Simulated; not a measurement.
**Spinel CdAl₂O₄**

Calculation: PBEsol (PAW).

Numerical settings: plane-wave cutoff 520 eV, 8×8×8 k mesh, Fermi–Dirac smearing 0.01 eV, scalar-relativistic PAW data made under PBE.

Cell (measured lattice):

```xyz
14
Lattice="0.0000 4.1775 4.1775 4.1775 0.0000 4.1775 4.1775 4.1775 0.0000" Properties=species:S:1:pos:R:3 pbc="T T T"
Al     3.1331     5.2219     3.1331
Al     5.2219     3.1331     3.1331
Al     3.1331     3.1331     5.2219
Al     5.2219     5.2219     5.2219
Cd     0.0000     0.0000     0.0000
Cd     2.0888     2.0888     2.0888
O      5.0559     3.2991     5.0559
O      7.1446     5.3879     5.3879
O      5.0559     5.0559     3.2991
O      5.3879     7.1446     5.3879
O      3.2991     3.2991     3.2991
O      7.1446     7.1446     7.1446
O      3.2991     5.0559     5.0559
O      5.3879     5.3879     7.1446
```

band gap: 2.80 eV

Note: cell and atoms aren't relaxed at this level (pressure 1.7 GPa).

Spin–orbit coupling is not included.

Cost on a shared machine: very roughly 40 core-seconds.
